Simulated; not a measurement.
Starting geometry of a relaxation of a model of amorphous titania (Ti20O39), as a machine-learned potential (CHGNet) and a short ab initio anneal left it, thermal displacements included (the thermostat lags, so the frame can be far hotter than the set 300 K). It is a model cell: composition and starting density were chosen by hand, and all elements were melted together. Formal charges leave 2 electrons over.

```
Ti20O39
1.0
    9.14705     0.00000     0.00000
    0.00000     9.14705     0.00000
    0.00000     0.00000     9.14705
Ti O
20 39
Cartesian
  1.99386   6.67633   7.67307
  4.26757   6.60903   3.96391
  2.37352   2.62800   1.36702
  3.27501   3.45877   7.47695
  8.44320   5.39552   7.28233
  2.61465   3.91877   4.69871
  6.80054   7.67957   5.78518
  8.76179   4.85406   1.24590
  2.45714   8.88398   3.22155
  8.16071   0.33912   3.95662
  8.09805   0.26969   7.70474
  0.22719   7.70368   1.07039
  5.37307   4.78442   0.30106
  5.94778   4.35639   3.40279
  8.49456   3.51253   4.62912
  3.45845   0.05044   0.18299
  5.72057   2.70846   6.41124
  5.93128   7.82880   1.73090
  0.58559   6.46100   3.89829
  2.18624   0.92008   6.65197
  0.80772   5.96214   2.14537
  8.83931   0.22933   0.26008
  8.94088   2.02211   3.98101
  5.73314   6.36977   2.99173
  8.21940   7.60266   4.53643
  2.57375   0.37817   4.83071
  2.94558   8.40068   7.29151
  2.60739   1.61118   8.40580
  2.66259   0.89510   1.66003
  0.70958   3.25383   0.94375
  1.98073   7.78428   0.44329
  7.54876   7.71785   7.53432
  4.26764   4.89392   4.39222
  7.80989   6.95274   1.25702
  7.86848   4.69156   3.08108
  8.92517   3.88386   6.66036
  7.01686   0.32000   5.49275
  2.72636   5.09396   6.65671
  5.04512   7.42532   5.33718
  2.67802   3.07642   3.10704
  0.98991   4.83599   4.60455
  1.68152   2.87081   5.97260
  5.65799   3.56835   1.93080
  3.45597   4.03352   0.24449
  6.63158   1.74594   7.49803
  5.09478   6.41047   0.02227
  6.84583   0.22005   2.75502
  3.99067   2.28684   5.85798
  0.61197   8.75489   2.62119
  5.19103   8.89022   0.27106
  7.33220   4.71283   8.98772
  0.68211   5.73278   8.83705
  5.14434   4.20247   7.58180
  0.78858   6.89213   6.37387
  0.52250   0.62464   6.74680
  7.31029   5.86485   5.89187
  6.65132   3.24414   4.96618
  2.30600   7.04701   3.95423
  4.09160   8.10245   2.63386
```

These are PBE, scalar-relativistic without spin-orbit coupling (plane waves to 420 eV, PAW) values and carry that method's errors. Sampling: the zone centre alone; Fermi-Dirac width 0.02 eV; no spin polarisation. The cell may change its volume and shape.

Neighbours within Ti-Ti 3.12 Å, Ti-O 2.46 Å, O-O 1.58 Å count as bonded. Two cations that share two anions don't count as bonded, nor two that share one unless they lie closer than Ti-Ti 3.04 Å.

Task: What does the relaxation do?

Result: The energy falls by 155 meV/atom in 21 steps, and the largest force component goes from 4.13 to 0.029 eV/Å. The run converged. The volume changes by +1.3 %, to 775.0 Å³ (the energy change holds a step of up to some meV/atom where a fresh plane-wave basis is taken at the new cell). Stress components of up to 0.0 GPa stay. Mean coordination at one set of cut-offs (metal atoms count anions alone where O, N, F or Cl are present): Ti 5.15 to 5.15, O 2.64 to 2.64. A later run seeded with moments lost them.

Task: Which 6 atoms move most, and how (Å, apart from the cell's own change and a common shift)?

Result: 
```json
[
 {"atom": "O48", "dx": "0.43", "dy": "-0.72", "dz": "0.76"},
 {"atom": "O42", "dx": "0.77", "dy": "0.07", "dz": "-0.15"},
 {"atom": "O38", "dx": "0.12", "dy": "0.09", "dz": "0.67"},
 {"atom": "Ti17", "dx": "0.33", "dy": "-0.51", "dz": "0.01"},
 {"atom": "O45", "dx": "0.41", "dy": "0.12", "dz": "0.40"},
 {"atom": "O46", "dx": "0.09", "dy": "-0.25", "dz": "0.49"}
]
```
